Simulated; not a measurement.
Band offset of AlP/GaAs (0001) on GaAs by the potential line-up, from a (0001) superlattice of 6 layers of AlP and 4 of GaAs (both in the wurtzite type), in-plane lattice that of GaAs; the cell holds Al6P6Ga4As4 (AlP and GaAs held in this type, which need not be the stable form). Offsets are the edge of GaAs less that of AlP.

Methods: PBE (plane waves to 420 eV, PAW); HSE06 (plane waves to 420 eV, PAW). Geometries and values that name no level are of the first. Scalar-relativistic, without spin–orbit coupling; PBE gaps are too small against experiment. Its k-point mesh 9×9×1, Fermi–Dirac width 0.01 eV. HSE06 ran on meshes of its own (6×6×3); its edges and gaps are taken over the mesh and over extra points off it, mostly where PBE has its edges.

```json
[
 {"quantity (eV)": "valence edge over the bulk's mean potential (HSE06)", "AlP": "2.006", "GaAs": "1.294"},
 {"quantity (eV)": "conduction edge over the same (HSE06)", "AlP": "4.177", "GaAs": "2.304"}
]
```

In the superlattice the mean electrostatic potential energy in GaAs lies +1.475 eV against that in AlP (PBE).

Problem. Work out the offsets and the type of alignment.

Solution. Valence: 1.294 − (2.006) + (+1.475) = +0.76 eV. Conduction: 2.304 − (4.177) + (+1.475) = -0.40 eV. The junction is type I (straddling).
